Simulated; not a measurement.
B, response to strain

The parent structure is B (space group R-3m, No. 166; a = 4.8983 Å, c = 12.5127 Å (hexagonal axes)). Axes: x lies along a and z along c of the hexagonal cell.

Strains are applied to the cell and any free atomic positions relax; under stress the whole cell relaxes.

The values are results of r2SCAN (PAW; 500 eV plane waves; spin-orbit coupling left out), earlier PAW set, not measurements.

Notes on the quantities. energy relative to the base: free energy F.

| change | energy relative to the base | smallest direct gap | gap character | hole mass |
|---|---|---|---|---|
| base | 0 meV/atom | 2.04 eV | indirect, T → k = (0.286, 0.286, -0.286) in the run's primitive reciprocal basis | 2.0 mₑ along k, 0.19 mₑ across (at T) |
| isotropic strain −5.61 % | +161 meV/atom | 1.21 eV | indirect, T → k = (0.143, 0.143, 0.143) in the run's primitive reciprocal basis | 1.6 mₑ along k, 0.15 mₑ across (at T) |
| isotropic strain +3.22 % | +41 meV/atom | 2.55 eV | indirect, T → k = (0.286, 0.286, -0.286) in the run's primitive reciprocal basis | 2.3 mₑ along k, 0.22 mₑ across (at T) |
| uniaxial strain ε_xx = −4.37 % | +23 meV/atom | 1.64 eV | indirect, A → Y₂ | 0.19 mₑ along x, 0.16 mₑ along y, 2.0 mₑ along z (at A) |
| uniaxial strain ε_xx = +2.31 % | +5.1 meV/atom | 2.30 eV | indirect, A → k = (0.286, -0.286, 0.286) in the run's primitive reciprocal basis | 0.19 mₑ along x, 0.22 mₑ along y, 2.0 mₑ along z (at A) |
| uniaxial strain ε_zz = +0.16 % | 0.0 meV/atom | 2.03 eV | indirect, T → k = (0.286, 0.286, -0.286) in the run's primitive reciprocal basis | 2.0 mₑ along k, 0.19 mₑ across (at T) |
| uniaxial stress, 2 GPa compression along z | +0.1 meV/atom | 2.06 eV | indirect, T → k = (0.286, 0.286, -0.286) in the run's primitive reciprocal basis | 2.0 mₑ along k, 0.19 mₑ across (at T) |

Band edges were sought on a 7 × 7 × 7 k-mesh and along symmetry lines, so edges at general k-points are placed only to the mesh spacing. Masses are band curvatures over ±0.01 Å⁻¹ around the edge. Along k means along the line from Γ to the band edge. Stability under load was not tested beyond the relaxation. k-point labels follow each cell's own Brillouin zone.
